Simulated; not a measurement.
Defect: interstitial O in zinc-blende InP, neutral cell. These are PBE, PAW (plane waves to 420 eV) values and carry that method's errors.

64-site cell at the relaxed PBE lattice, one k-point at (0.250, 0.250, 0.250), smearing 0.05 eV, spin-restricted, no finite-size correction. Energies are static. PBE gaps are too small, and in this host the defect's levels may merge with the bands. The charge state is imposed; whether it is stable for some Fermi level was not computed. Sites that were not tried may lie lower.

Barriers: single points on a 2×2×2 k-point mesh shifted by half a step at the bands' geometries (they differ from the bands' own by up to 0.11 eV, and are uncertain by about as much).

The step: a concerted move, in which O travels most. Atoms about the jump, Cartesian Å from the middle of the jump, before and after:

```csv
atom,x0,y0,z0,x1,y1,z1
O1,-0.43,0.00,0.43,0.43,0.00,-0.43
P2,0.10,1.25,-0.39,-0.39,1.25,0.10
In3,1.48,-0.30,-1.86,1.62,-0.68,-1.98
In4,-1.98,-0.68,1.62,-1.86,-0.30,1.48
```

Where do these atoms stand at the saddle point, and how high is it?


```json
[
 {"atom": "O1", "x": "-0.08", "y": "-0.25", "z": "-0.09"},
 {"atom": "P2", "x": "-0.17", "y": "1.45", "z": "-0.18"},
 {"atom": "In3", "x": "1.38", "y": "-0.54", "z": "-1.75"},
 {"atom": "In4", "x": "-1.74", "y": "-0.54", "z": "1.37"}
]
```
It lies 0.96 eV above the start and 0.96 eV above the end. The program found a first-order saddle point.
